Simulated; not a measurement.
Cell and atoms of molten Hf20O30: The frame is taken from the liquid, at a set temperature of 2500 K (mean kinetic temperature of the stretch 2522 K), run with the CHGNet potential and a short-range wall. O atoms were pushed apart under 1.9 Å during the dynamics, to hinder bonds among them. The volume is set by the preparation, not predicted. It is a model cell: composition and starting density were chosen by hand, and all elements were melted together. Formal charges leave 20 electrons over. Levels lie close to the Fermi energy in this frame, and no moments were tried. The stretch lasted under a few ps.

```
Hf2O3
1.0
    8.58859     0.00000     0.00000
    0.00000     8.58859     0.00000
    0.00000     0.00000     8.58859
Hf O
20 30
Cartesian
  4.19458   8.18440   2.69385
  4.20978   5.13601   5.70012
  6.89757   1.05251   4.79734
  8.13137   2.18753   0.62108
  3.99691   6.13014   0.15631
  4.16750   2.49021   4.06281
  1.04191   5.59284   1.01520
  2.67734   6.10025   3.37996
  6.98092   4.67894   6.99228
  6.81301   7.63966   1.53377
  5.85546   4.31789   2.18033
  1.51954   2.47534   6.78019
  0.63023   2.87568   3.60030
  2.93490   3.25106   1.35732
  5.03630   1.31437   7.67042
  8.06860   7.77290   6.92492
  8.17840   5.74771   4.36402
  3.26056   8.34635   5.77426
  1.70716   8.26072   0.21802
  0.66541   8.51003   3.03419
  4.16218   1.63351   2.29899
  0.36158   1.33279   4.73739
  7.53716   5.40688   2.35216
  4.91011   0.66665   4.70564
  4.40018   6.55334   4.28114
  2.66855   4.06775   3.46803
  5.28261   2.85285   6.13638
  5.82567   3.07582   3.68382
  2.91862   4.00021   6.80968
  7.21043   0.44345   2.95650
  5.30179   6.24929   2.11068
  7.86108   5.93160   8.08638
  1.18680   8.54108   6.85380
  3.85445   6.81171   6.80550
  1.55696   1.57938   2.03341
  6.68477   0.61904   7.02109
  4.83872   8.35185   0.50723
  7.60165   7.73875   4.80466
  3.00729   1.88946   8.48466
  2.27862   8.52769   4.04832
  6.26319   5.42125   5.12658
  7.46281   3.01890   2.42846
  1.09845   3.62476   0.47664
  5.04116   4.95269   7.73112
  0.24696   4.14643   5.23723
  8.23261   0.35437   0.63059
  5.88602   2.94849   0.37254
  2.60061   1.77250   5.46836
  7.96980   3.14867   7.40838
  1.75248   6.05070   5.17210
```

These are PBE, scalar-relativistic without spin-orbit coupling (plane waves to 420 eV, PAW) values and carry that method's errors. Sampling: one k-point at (1/4, 1/4, 1/4); Fermi-Dirac width 0.1 eV; no spin polarisation. One k-point is coarse where levels lie close to the Fermi energy, as here: forces can move by some tenths of an eV/Å on a denser mesh.

### Question
What static pressure (without the ions' kinetic part) does the frame have on this sampling and cutoff?

### Answer
13.84 GPa

### Question
Which atoms bear the largest forces, and how large is the r.m.s. force component?

### Answer
Hf4 (6.43 eV/Å along [-0.32, 0.94, 0.15]), O42 (5.72 eV/Å along [0.95, -0.26, -0.16]), Hf6 (5.47 eV/Å along [-0.81, -0.05, 0.59]), Hf15 (5.19 eV/Å along [-0.48, 0.79, 0.38]), Hf12 (4.98 eV/Å along [0.12, 0.75, 0.65]), O46 (4.57 eV/Å along [-0.04, -0.92, -0.39]), Hf19 (4.23 eV/Å along [0.53, 0.68, 0.51]), O49 (4.19 eV/Å along [0.55, -0.83, -0.07]). The r.m.s. component is 1.84 eV/Å.
